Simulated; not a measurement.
Input:

```yaml
crystal:
  lattice:
    - [4.65856, 0.00000, 0.00000]
    - [-2.32928, 4.03443, 0.00000]
    - [0.00000, 0.00000, 7.55274]
  atoms:
    - { symbol: Ag, position: [0.33333, 0.66667, 0.00098] }
    - { symbol: Ag, position: [0.66667, 0.33333, 0.50098] }
    - { symbol: I, position: [0.33333, 0.66667, 0.37892] }
    - { symbol: I, position: [0.66667, 0.33333, 0.87892] }
```

Space group of this cell: P6_3mc, wurtzite. The cell is taken as given.

Transport runs along the normal of the first two printed cell vectors, the (001) plane of the conventional cell.

No gap correction and no spin-orbit coupling; mid-gap values are interpolated between computed energies.

Problem. Compute, with r2SCAN, the band gap and the smallest decay constant κ at mid-gap.

Solution. Gap 1.87 eV on a 12×12×4 mesh; κ = 0.159 1/Å, at the zone centre.
